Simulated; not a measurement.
## TaN: pressure series

Base system: TaN in the rock salt structure (space group Fm-3m, No. 225; a = 4.3963 Å).

Cell and atoms are relaxed at each pressure.

Calculations: r2SCAN, scalar-relativistic without spin-orbit coupling.

```csv
pressure (GPa),volume per atom (Å³/atom)
-2,10.683
-1,?
0,10.621
1.8,10.568
4.2,10.499
9,10.366
18,10.141
45,9.588
60,9.337
```

**Question.** Fit the third-order Birch–Murnaghan form P(V) = (3B₀/2)[(V₀/V)^(7/3) − (V₀/V)^(5/3)]·[1 + (3/4)(B₀′ − 4)((V₀/V)^(2/3) − 1)] (squares taken in P) to the rows shown and predict the withheld row.

**Answer.** Least squares on the printed values gives V₀ = 10.621 Å³/atom, B₀ = 352 GPa, B₀′ = 4.3; this predicts 10.652 Å³/atom, and the run gives 10.652 Å³/atom, in agreement.

Load acts through the strain it causes; cell and atoms are relaxed under it. Whether these cells are dynamically stable was not tested. Competing high-pressure phases were not computed. The final runs are not spin-polarised. This is not the structure that TaN has at room temperature and ambient pressure.
